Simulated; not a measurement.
A user runs the unnamed code on the (100) slab of Al2Pt (cut from a parent of space group no. 225; 12 atoms in the cell) and asks whether the run is sound. The aim is a self-consistent single point with DFT, PBE, plane waves, PAW files.

Cell that was meant: a = 4.1708 Å, b = 5.8983 Å, c = 20.3221 Å, α = 90.00°, β = 90.00°, γ = 135.00°.

Part of the input:

Unnamed-code input:
```yaml
    - { symbol: Pt, position: [-0.00542700, 0.49663400, 0.31977800] }
    - { symbol: Pt, position: [0.00270300, 0.00089800, 0.75439300] }
    - { symbol: Pt, position: [-0.00609300, 0.49511800, 0.60781300] }
basis:
  ecutwfc: 145.0
kpoints:
  mp_grid: { grid: [6, 4, 1] }
hamiltonian:
```

Output (repeated stretches shortened):

```
   [... lines left out ...]
Bands: 60, of which v1, the nominal top of the filled ones, is band 48 counted from 1 (47 counted from 0)
Symmetry: 1 space group operations
Space group: P1 (ITA 1), of the structure as read, at distance tolerance 7.1e-5 Å
k-points: 14 of 24 (time reversal used)
Initial density: superposition of atomic densities (neutral atoms: chi_scale 0, normalization atom)
Initial wavefunctions: pseudopotential atomic-orbital guess
Eigensolver: davidson
Functional: x = pbe(κ = 0.804, μ = 0.2195149727645171), c = pbe(β = 0.06672455060314922)
SCF iter   1: F=—  HF=-54256.296277 eV  |F-HF|=—  |Δ(HF+E_count)|=         —  Δρ=2.34e-1  dr2=2.66e2  ethr=3.10e-3  ⟨swp⟩=9.5  Hψ=3883  notcnv=0  defer=9
all-band conjugate gradients solve this SCF's bands
preconditioner: auto → LDOS
SCF iter   2: F=—  HF=-54192.993006 eV  |F-HF|=—  |Δ(HF+E_count)|=    6.33e1  Δρ=1.14e-1  dr2=5.77e1  ethr=3.10e-3  ⟨swp⟩=4.6  Hψ=2492  notcnv=0  defer=80
   [... lines left out ...]
SCF iter  11: F=—  HF=-54178.526586 eV  |F-HF|=—  |Δ(HF+E_count)|=   1.32e-7  Δρ=9.34e-6  dr2=7.89e-7  ethr=4.42e-9  ⟨swp⟩=2.1  Hψ=1137  notcnv=0  defer=79
SCF iter  12: F=—  HF=-54178.526586 eV  |F-HF|=—  |Δ(HF+E_count)|=   4.72e-8  Δρ=3.91e-6  dr2=1.14e-7  ethr=8.22e-10  ⟨swp⟩=2.0  Hψ=1161  notcnv=0  defer=79
SCF iter  13: F=-54178.526586 eV  HF=-54178.526586 eV  |F-HF|=1.59e-8  |Δ(HF+E_count)|=   1.13e-8  Δρ=1.47e-6  dr2=2.34e-8  ethr=1.04e-10  ⟨swp⟩=17.6  Hψ=4240  notcnv=0
SCF 1 converged in 13 iterations: F = -54178.526586 eV  dr2 = 2.34e-8
Free energy (F): -54178.526586 eV
Internal energy: -54178.515509 eV  (E = F + TS)
E sigma→0 (E₀):  -54178.521047 eV
Entropy (-TS):   -0.011077 eV (-0.923 meV/atom)
Fermi energy:    5.209751 eV
--- Forces (eV/Å), atoms counted from 1 ---
  atom   1  Al    -0.16320615    -0.07503313    -0.50209796
  atom   2  Al     0.04093607     0.26508775    -0.61502416
  atom   3  Al    -0.06120414    -0.11964241     0.04646109
  atom   4  Al    -0.16791776    -0.03149463     0.04350076
  atom   5  Al     0.26103239     0.22045542     0.02731318
  atom   6  Al    -0.57130562    -0.27040539     0.00530372
  atom   7  Al    -0.15026541    -0.28844899     0.72202767
   [... lines left out ...]
  atom  12  Pt    -0.12044888     0.62642185     0.98325496
--- Stress (GPa, compression-positive) ---
        0.675628      -0.331954      -0.369328
       -0.331954       1.236858      -0.033549
       -0.369328      -0.033548       1.489793
  P = ⅓ Tr σ = 1.1341 GPa (11.341 kbar)
  The stress holds the Pulay correction. Without it, at fixed plane waves, as pw.x and ABINIT print it: P = -296.2849 GPa
```

**Question.** Can these results be used? Check the input.

**Answer.** The run is not sound. The fault is a basis or grid far too coarse for these potentials. The error of an incomplete plane-wave basis or grid does not cancel at such settings. To fix it, restore the cutoff that the potentials need and check convergence. The run converged in 13 iterations without an error; against the sound input the free energy rises by 18.9 eV/atom and the largest force goes from 1.285 to 1.775 eV/Å.

The sound input it was made from differs as follows (other fixes are possible):
```diff
-basis:
-  ecutwfc: 145.0
```

With that input, the run converged in 12 iterations: free energy E − TS (on the zero of these files) -54405.5191 eV; Fermi level (on the code's own zero) 4.97 eV; pressure averaged over the cell with its vacuum -0.35 GPa; largest force (vector length) 1.285 eV/Å (DFT, PBE, plane waves, PAW files).

On the sound input: the starting cell comes from a database of computed structures (which also holds hypothetical and non-ambient phases and stackings), without a prior relaxation at this level. The slab is cut from that crystal, and its faces are unrelaxed. Its atoms were displaced at random. Spin-orbit coupling is off. Spin polarisation is off. The two faces of this cut differ, and no dipole correction was used. Forces in this geometry exceed 1 eV/Å. Without a gap this mesh is coarse (it stands for a supercell whose shortest in-plane vector is 19 Å).
